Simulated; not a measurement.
Start of a relaxation of (Cu,Ag)2ZnSnSe4 alloy cell AgCuSnZnSe4 (kesterite start), prepared with a machine-learned potential:

```xyz
16
Lattice="5.9457 -0.0021 0.0000 -0.0021 5.9515 0.0000 0.0000 0.0000 11.5794" Properties=species:S:1:pos:R:3 pbc="T T T"
Ag     0.0000     0.0000     0.0831
Cu     2.9718     2.9747     5.6877
Cu    -0.0010     2.9757     3.0054
Ag     2.9728    -0.0010     8.5992
Zn     2.9728    -0.0010     2.9866
Zn    -0.0010     2.9757     8.5725
Sn     0.0000     0.0000     5.7045
Sn     2.9718     2.9747     0.0964
Se     1.4751     4.4249     1.6884
Se     4.4474     1.6253     7.0885
Se     1.5308     1.5916     4.3024
Se     4.5040     4.3652    10.0811
Se     1.4962     4.3242     7.0885
Se     4.4686     1.5245     1.6884
Se     1.4396     1.5843    10.0811
Se     4.4128     4.3578     4.3024
```

These are PBE (plane waves to 420 eV, PAW) values and carry that method's errors. No spin–orbit coupling. Its k-point mesh 4×4×2, Fermi–Dirac width 0.01 eV.

Held fixed: nothing of the cell; free forces relaxed under 0.03 eV/Å.

### Question
What does it relax into, and how much energy is released?

### Answer
The energy falls by 0.050 eV, and the end has space group P2, which the start had and the run cannot lower.

```xyz
16
Lattice="5.8991 0.0007 0.0000 0.0007 5.9348 0.0000 0.0000 0.0000 11.6653" Properties=species:S:1:pos:R:3 pbc="T T T"
Ag     0.0000     0.0000     0.0800
Cu     2.9499     2.9678     5.7356
Cu     0.0004     2.9674     3.0018
Ag     2.9495     0.0004     8.6886
Zn     2.9495     0.0004     2.9601
Zn     0.0004     2.9674     8.6822
Sn     0.0000     0.0000     5.7845
Sn     2.9499     2.9678     0.0567
Se     1.4640     4.4121     1.6590
Se     4.4041     1.6211     7.2030
Se     1.5223     1.5607     4.3082
Se     4.4775     4.3827    10.1635
Se     1.4957     4.3144     7.2030
Se     4.4358     1.5235     1.6590
Se     1.4223     1.5528    10.1635
Se     4.3775     4.3749     4.3082
```
